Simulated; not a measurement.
Effect of biaxial strain +3.00 %, plane normal [001], relaxed out of plane on BN

The reference is BN (space group P6_3/mmc, No. 194; a = 2.506 Å, c = 6.615 Å; layered, stacked along the Cartesian z axis). Axes: x lies along a and z along c of the hexagonal cell.

Now apply this change: tensile biaxial strain of 3.00 % in the plane normal to [001], as in epitaxy on a mismatched substrate; the out-of-plane cell vector and the atoms relax.

Method: Kohn–Sham DFT with the PBE-D3(BJ) functional, run with PAW and 420 eV plane waves, no spin-orbit coupling. Settings: 15×15×5 k-points, 0.05 eV Fermi–Dirac smearing.

| quantity | base | changed | shift |
|---|---|---|---|
| volume per atom | 9.00 Å³ | 9.57 Å³ | +0.57 Å³ |
| space group | P6_3/mmc (No. 194) | P6_3/mmc (No. 194) | – |
| pressure (mean of the normal stresses, compression positive) | 0.00 GPa | -18.60 GPa | -18.60 GPa |
| band gap | 4.24 eV | 4.08 eV | -0.16 eV |
| gap character | indirect, k = (0.267, 1/3, 0) in the run's primitive reciprocal basis → M | indirect, k = (0.267, -0.400, 0) in the run's primitive reciprocal basis → M (the same k-point as in the base, written for another choice of in-plane cell vectors) | – |
| smallest direct gap | 4.64 eV | 4.41 eV | -0.23 eV |
| out-of-plane strain | – | +0.25 % | – |
| ratio −ε⊥/ε∥ | – | -0.08 | – |
| mean in-plane stress (compression positive) | – | -27.9 GPa | – |

Final structure (turned so that z lies along the plane normal):

```
BN
1.0
    2.58163     0.00000     0.00000
    1.29082     2.23576     0.00000
    0.00000     0.00000     6.63118
B N
2 2
Direct
  0.66667   0.66667   0.75000
  0.33333   0.33333   0.25000
  0.33333   0.33333   0.75000
  0.66667   0.66667   0.25000
```

No phonon test of stability was made.
